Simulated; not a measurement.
Surface energy of faces of alpha gallium in PBE and in LDA, in the program (plane waves, PAW). Symmetric slabs relaxed with PBE from ideal cuts in 1x1 cells (the lowest computed cut and spin start of each face; real faces may reconstruct in larger cells); LDA values are single points on them, with the bulk at the same level. No spin-orbit coupling, no U.

```json
[
 {"face": "(010)", "PBE (J/m²)": "0.84", "LDA (J/m²)": "1.16"},
 {"face": "(100)", "PBE (J/m²)": "0.47", "LDA (J/m²)": "0.70"},
 {"face": "(101)", "PBE (J/m²)": "0.57", "LDA (J/m²)": "?"},
 {"face": "(110)", "PBE (J/m²)": "0.67", "LDA (J/m²)": "0.92"},
 {"face": "(111)", "PBE (J/m²)": "0.54", "LDA (J/m²)": "0.83"},
 {"face": "(121)", "PBE (J/m²)": "0.60", "LDA (J/m²)": "0.89"},
 {"face": "(221)", "PBE (J/m²)": "0.62", "LDA (J/m²)": "0.84"}
]
```

### Question
Fit a straight line y = a·x + b by least squares to the 6 complete rows (x: PBE (J/m²); y: LDA (J/m²)).

### Answer
the means are x̄ = 0.6233 and ȳ = 0.8900; Σ(x − x̄)² = 0.080133 and Σ(x − x̄)(y − ȳ) = 0.094200, so a = 1.176 and b = ȳ − a·x̄ = 0.157. The largest residual is 0.046.

### Question
What does the line predict for the withheld row, (101), and what did the calculation give?

### Answer
the line gives 0.83; the calculation gave 0.81, a miss of -0.02, of the size of the fitted rows' scatter and rounding.

The program is an electronic-structure code.
